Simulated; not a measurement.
## Energy of HgSe in a hypothetical PtS-type structure (space group No. 131) less that of zinc-blende HgSe, by level of theory

No measured value is used here.

```
level (code)         value (meV/atom)
-------------------  ----------------
PBE                      235
PBEsol                   260
PBE-D3(BJ)               249
```

Density-functional levels without +SOC have no spin–orbit coupling. Each level is taken at its own relaxed cell. The program's density-functional and Hartree–Fock values are scalar-relativistic unless marked +SOC, with PAW data made under PBE.

The program is an electronic-structure code.
